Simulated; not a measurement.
Band gap of Zn₂SiH₂O₅ (Imm2, No. 44, 20 atoms in the cell; start mp-643814) at several levels of theory

No measured value is used here.

```
level (code)          value (eV)
---------------  ---------------
LDA     3.15 (indirect)
PBEsol  3.21 (indirect)
r²SCAN  3.82 (indirect)
HSE06        (withheld)
```

Q: Complete the blanks.

A: 
- HSE06, value (eV): 5.20 (indirect)

Computed values are for a static lattice.  Values are at the PBEsol cell. Cutoffs and k meshes differ between the levels. The program's density-functional and Hartree–Fock values are scalar-relativistic unless marked +SOC, with PAW data made under PBE.

A start named mp-… is a Materials Project structure, which need not be a measured phase.
